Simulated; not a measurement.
Consider this model of amorphous Si23O48AlH. The frame is taken from the quench, at a set temperature of 300 K (mean kinetic temperature of the stretch 403 K), run with the CHGNet potential and a short-range wall. O atoms were pushed apart under 1.9 Å during the dynamics, to hinder bonds among them. The volume is set by the preparation, not predicted. It is a model cell: composition and starting density were chosen by hand, and all elements were melted together. The stretch lasted under a few ps.

```
AlHO48Si23
1.0
   10.27373     0.00000     0.00000
    0.00000    10.27373     0.00000
    0.00000     0.00000    10.27373
Si O Al H
23 48 1 1
Direct
  0.70219   0.67882   0.77626
  0.57838   0.67922   0.25705
  0.59714   0.14685   0.64531
  0.98627   0.96089   0.27555
  0.50772   0.71665   0.00471
  0.87522   0.68828   0.17630
  0.83178   0.31403   0.99519
  0.50792   0.30954   0.42082
  0.77831   0.44162   0.44698
  0.70480   0.72711   0.49705
  0.18825   0.21294   0.85894
  0.30368   0.42346   0.82708
  0.24124   0.28435   0.32928
  0.98706   0.42836   0.23183
  0.24567   0.00616   0.41673
  0.52914   0.41730   0.98277
  0.95518   0.77911   0.90633
  0.75404   0.99442   0.41850
  0.34183   0.98822   0.71091
  0.76709   0.37641   0.73551
  0.26228   0.73033   0.84898
  0.95548   0.06873   0.99661
  0.44112   0.20389   0.15902
  0.50636   0.23490   0.55585
  0.51014   0.56568   0.02010
  0.53199   0.22352   0.29284
  0.85825   0.73256   0.78106
  0.89139   0.05569   0.35913
  0.49310   0.06687   0.09716
  0.82346   0.15773   0.02262
  0.01588   0.04633   0.14239
  0.46656   0.57203   0.26620
  0.61882   0.42435   0.42575
  0.35355   0.75843   0.98105
  0.28992   0.21513   0.19600
  0.23334   0.33241   0.95663
  0.90866   0.82271   0.24513
  0.35652   0.37395   0.40017
  0.53360   0.79748   0.15063
  0.26708   0.97453   0.57034
  0.89816   0.68366   0.02411
  0.92246   0.92960   0.92763
  0.80033   0.60100   0.47177
  0.27503   0.08953   0.81166
  0.61045   0.75028   0.89073
  0.36788   0.96979   0.32220
  0.33304   0.82946   0.75225
  0.58176   0.74992   0.39766
  0.49335   0.03543   0.70718
  0.21597   0.16578   0.42761
  0.10936   0.75247   0.86923
  0.79246   0.85243   0.48466
  0.11909   0.93069   0.35735
  0.66673   0.24193   0.74983
  0.05180   0.14581   0.90592
  0.65631   0.98388   0.29928
  0.94474   0.36311   0.09388
  0.69741   0.06720   0.54989
  0.27365   0.57637   0.79779
  0.21410   0.32300   0.72994
  0.98270   0.58892   0.23118
  0.63340   0.70697   0.64193
  0.87307   0.34282   0.84917
  0.12064   0.37855   0.29119
  0.82639   0.37719   0.58987
  0.72487   0.64131   0.20604
  0.70779   0.52012   0.78954
  0.45128   0.33196   0.07802
  0.45526   0.40558   0.83995
  0.67646   0.36893   0.00669
  0.87131   0.38187   0.33334
  0.50178   0.96114   0.23076
  0.43784   0.55037   0.35371
```

Calculation: PBE, scalar-relativistic without spin-orbit coupling (plane waves to 420 eV, PAW). Sampling: the zone centre alone; Fermi-Dirac width 0.02 eV; no spin polarisation.

What static pressure (without the ions' kinetic part) does the frame have on this sampling and cutoff?

13.5 kbar

Give the DFT forces beside those of the CHGNet potential, and the mean absolute difference of the components.


| atom | Fx | Fy | Fz | Fx CHGNet | Fy CHGNet | Fz CHGNet |
|---|---|---|---|---|---|---|
| Si1 | 1.90 | 0.21 | 1.68 | 1.88 | 0.17 | 1.69 |
| Si2 | 0.86 | 0.32 | 0.60 | 0.75 | 0.52 | 0.35 |
| Si3 | -0.40 | -2.40 | 0.17 | -0.43 | -2.49 | 0.28 |
| Si4 | 0.25 | 0.24 | -0.34 | 0.29 | 0.24 | -0.46 |
| Si5 | -2.04 | 2.51 | -1.12 | -1.86 | 2.28 | -0.65 |
| Si6 | 0.02 | -0.28 | 1.13 | -0.14 | -0.41 | 1.08 |
| Si7 | -2.17 | -0.44 | 1.18 | -2.05 | -0.49 | 1.12 |
| Si8 | -1.68 | 1.23 | -0.95 | -1.52 | 1.24 | -0.71 |
| Si9 | 0.48 | 0.62 | 0.97 | 0.40 | 0.46 | 0.82 |
| Si10 | -0.43 | -0.82 | 1.37 | -0.61 | -0.77 | 1.21 |
| Si11 | -0.01 | 1.47 | -1.56 | -0.21 | 0.87 | -1.29 |
| Si12 | -4.16 | -1.57 | -0.26 | -3.53 | -1.17 | -0.38 |
| Si13 | 0.31 | 0.52 | 0.05 | 0.26 | 0.55 | 0.04 |
| Si14 | -1.24 | 0.44 | 0.52 | -1.16 | 0.52 | 0.39 |
| Si15 | 0.42 | 0.82 | -0.14 | 0.34 | 0.79 | 0.01 |
| Si16 | 1.80 | -0.54 | -1.42 | 1.36 | -0.25 | -1.48 |
| Si17 | -1.13 | -1.78 | -1.71 | -1.06 | -1.76 | -1.56 |
| Si18 | 0.10 | 0.27 | 0.54 | 0.15 | 0.35 | 0.54 |
| Si19 | 0.18 | -1.18 | -0.64 | 0.15 | -1.22 | -0.53 |
| Si20 | -0.90 | -0.53 | 1.17 | -1.02 | -0.58 | 1.29 |
| Si21 | 1.17 | -0.83 | 0.39 | 1.25 | -0.95 | 0.43 |
| Si22 | -1.38 | -0.39 | 1.81 | -1.39 | -0.25 | 1.67 |
| Si23 | 1.12 | -1.69 | 0.31 | 0.95 | -1.59 | 0.14 |
| O24 | -0.81 | 0.51 | -0.30 | -0.78 | 0.55 | -0.33 |
| O25 | 0.37 | 0.05 | 1.03 | 0.37 | -0.17 | 0.97 |
| O26 | 0.03 | -0.37 | -0.24 | 0.08 | -0.30 | -0.27 |
| O27 | -0.66 | -0.01 | 0.79 | -0.66 | -0.01 | 0.77 |
| O28 | -0.76 | -0.30 | 0.99 | -0.75 | -0.31 | 0.94 |
| O29 | -0.93 | 0.83 | 0.33 | -0.80 | 0.66 | 0.27 |
| O30 | 0.44 | -0.68 | -0.70 | 0.33 | -0.65 | -0.67 |
| O31 | 0.41 | -1.04 | 0.06 | 0.38 | -1.05 | 0.07 |
| O32 | -0.38 | -0.24 | -0.46 | -0.37 | -0.23 | -0.55 |
| O33 | 1.12 | -0.10 | 0.28 | 1.15 | 0.01 | 0.21 |
| O34 | 0.24 | -0.69 | -0.03 | 0.17 | -0.73 | 0.00 |
| O35 | -0.95 | -0.49 | 0.42 | -0.98 | -0.54 | 0.51 |
| O36 | 0.47 | 0.56 | -0.28 | 0.53 | 0.58 | -0.07 |
| O37 | 0.52 | 1.64 | -0.09 | 0.52 | 1.65 | 0.01 |
| O38 | 0.95 | -0.24 | 0.07 | 0.86 | -0.18 | 0.03 |
| O39 | -0.07 | -1.27 | -0.85 | -0.04 | -0.95 | -0.67 |
| O40 | 0.36 | 0.05 | 0.21 | 0.32 | 0.06 | 0.08 |
| O41 | 0.61 | 1.12 | -2.19 | 0.66 | 1.14 | -2.28 |
| O42 | 0.04 | 0.57 | 0.44 | 0.12 | 0.54 | 0.40 |
| O43 | -0.66 | -0.64 | -0.50 | -0.61 | -0.68 | -0.46 |
| O44 | -0.28 | -0.51 | 0.53 | -0.26 | -0.50 | 0.54 |
| O45 | 0.73 | -0.05 | -0.22 | 0.79 | 0.05 | -0.32 |
| O46 | -1.36 | -0.09 | 1.49 | -1.37 | -0.15 | 1.40 |
| O47 | -0.04 | 1.59 | -0.74 | -0.07 | 1.69 | -0.80 |
| O48 | 0.14 | -0.65 | 0.21 | 0.24 | -0.60 | 0.20 |
| O49 | 1.08 | 0.57 | -0.35 | 0.97 | 0.57 | -0.34 |
| O50 | -0.59 | -0.92 | 0.07 | -0.61 | -0.93 | 0.08 |
| O51 | -1.62 | 0.55 | 0.77 | -1.64 | 0.59 | 0.73 |
| O52 | 0.70 | 0.81 | 0.05 | 0.80 | 0.81 | 0.06 |
| O53 | -0.42 | -0.11 | -0.24 | -0.36 | -0.09 | -0.20 |
| O54 | 0.89 | 1.31 | -0.21 | 1.01 | 1.43 | -0.23 |
| O55 | 1.54 | 1.16 | -1.15 | 1.55 | 1.08 | -1.17 |
| O56 | -0.51 | -0.29 | 0.10 | -0.58 | -0.27 | 0.07 |
| O57 | 0.08 | 0.89 | 0.05 | 0.03 | 0.93 | 0.09 |
| O58 | 0.17 | 0.87 | 0.07 | 0.17 | 0.78 | 0.06 |
| O59 | 0.01 | 0.55 | 0.64 | -0.09 | 0.55 | 0.67 |
| O60 | 0.45 | -0.14 | 0.51 | 0.34 | 0.02 | 0.27 |
| O61 | 0.59 | -1.81 | 0.35 | 0.57 | -1.75 | 0.40 |
| O62 | 0.05 | 0.88 | -2.19 | -0.02 | 0.84 | -2.20 |
| O63 | 0.79 | 0.64 | -1.71 | 0.77 | 0.62 | -1.69 |
| O64 | 0.60 | -0.11 | 0.22 | 0.66 | -0.18 | 0.24 |
| O65 | -0.57 | 0.27 | -0.78 | -0.52 | 0.35 | -0.73 |
| O66 | -0.38 | -0.17 | -0.01 | -0.34 | -0.07 | 0.05 |
| O67 | -0.03 | -1.23 | -0.67 | 0.01 | -1.27 | -0.65 |
| O68 | -0.46 | 0.24 | 0.29 | -0.42 | 0.24 | 0.37 |
| O69 | 2.15 | -0.27 | 0.08 | 2.12 | -0.34 | -0.02 |
| O70 | 2.21 | -0.10 | 0.03 | 2.24 | -0.14 | 0.00 |
| O71 | -0.97 | 0.40 | 0.82 | -0.93 | 0.37 | 0.79 |
| Al72 | 1.91 | 0.35 | -0.64 | 1.88 | 0.13 | -0.67 |
| H73 | -0.25 | -0.10 | -0.10 | -0.24 | -0.26 | 0.03 |
(forces in eV/Å)
Mean absolute difference 0.080 eV/Å against an r.m.s. DFT component of 0.93 eV/Å.
